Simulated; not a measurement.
Base system: Zn in the hcp (Mg type) structure (space group P6_3/mmc, No. 194; a = 2.6358 Å, c = 4.6570 Å).

Computed with PBEsol (plane waves to 420 eV, PAW, no spin-orbit coupling).

One change was made to it. Results:

```json
[
 {"quantity": "volume per atom", "base": "14.01 Å³", "after": "12.41 Å³"},
 {"quantity": "c/a ratio", "base": "1.767", "after": "1.717"}
]
```

Problem. What was done to the base?
A. pressure −2 GPa
B. pressure 15 GPa
C. pressure 4.5 GPa

Solution. B, pressure 15 GPa. For comparison, the volume per atom in the other runs: pressure 4.5 GPa gives 13.40 Å³; pressure −2 GPa gives 14.37 Å³.

Load acts through the strain it causes; cell and atoms are relaxed under it. Whether these cells are dynamically stable was not tested. Competing high-pressure phases were not computed.

The program is a code for electronic structure.
